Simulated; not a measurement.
Consider a 32-atom cell of (Al,Ga,In)P started in the zinc blende structure, site fractions Al 0.312, Ga 0.375, In 0.312, short-range order -0.08 among the nearest mixed sites (0 is random, a negative value favours unlike neighbours), space group P1 at the end. Its start:

```xyz
32
Lattice="-5.6181 5.6191 5.6166 5.6193 -5.6195 5.6181 5.6175 5.6189 -5.6169" Properties=species:S:1:pos:R:3 pbc="T T T"
In     5.5767     2.7999    -2.8504
Ga     5.6679    -0.0293     0.0546
Ga     5.6337    -2.7721     2.8379
Al     2.7586     5.5913    -2.8223
Al     0.0171     0.0099    -0.0188
Ga     2.7350     2.8392    -0.0225
In     2.8556     0.0673     2.7802
Al     5.6559     2.7474     2.8182
Al     2.8230    -2.8776     5.6661
Al    -0.0200     5.5795    -0.0138
Ga     0.0019     2.8255     2.8103
In     2.8278     5.6258     2.8229
In    -0.0592     0.0519     5.6120
Ga     2.8049     2.8454     5.6022
In    -2.7911     5.5801     2.8398
Ga    -2.7626     2.8412     5.5881
P      1.4897    -1.4664     4.2813
P      7.0252     1.3835     1.4117
P      1.3904     4.2234    -1.4136
P     -1.5092     1.4787     4.0849
P      1.3171     1.4884     1.3372
P      4.2073     4.0357     1.4086
P      4.2942     1.4845     4.3116
P     -4.2897     4.1336     4.2886
P     -1.3365     4.1326     1.3369
P      1.4189     7.0177     1.2193
P      1.3258     4.1487     4.2772
P      4.3027    -4.1468     4.2806
P      1.4212     1.5523     7.0425
P      4.1291     4.3152    -4.2979
P      4.2125     1.3988    -1.2034
P      4.3002    -1.4832     1.3426
```

The mixing enthalpy is taken against the end members in the zinc blende type, relaxed in the same cell and mesh.

Calculation: PBE (plane waves to 420 eV, PAW). Spin–orbit coupling is left out; PBE gaps are too small against experiment. Its k-point mesh 3×3×3, Fermi–Dirac width 0.01 eV.

```
end member  weight  volume per atom (Å³)  PBE gap (eV)
----------  ------  --------------------  ------------
AlP          0.312                 20.91          1.63
GaP          0.375                 20.88          1.57
InP          0.312                 26.46          0.44
```

### Question
Predict the alloy's volume, bond lengths, mixing enthalpy and gap.

### Answer
```
Property                                                                                                Value
----------------------------------------------------------  -------------------------------------------------
volume per atom                                                                                      22.47 Å³
Ga–P bonds (within 1.22 times the sum of covalent radii)         2.404 Å on average, from 2.379 to 2.441 (24)
In–P bonds (within 1.22 times the sum of covalent radii)         2.548 Å on average, from 2.530 to 2.573 (20)
Al–P bonds (within 1.22 times the sum of covalent radii)         2.395 Å on average, from 2.370 to 2.434 (20)
mixing enthalpy per site of the mixed sublattice                                                       34 meV
departure of the mean lattice parameter from Vegard's line  under 0.15 %, inside the noise of the relaxations
PBE gap over the mesh and listed points off it                                                        1.46 eV
```
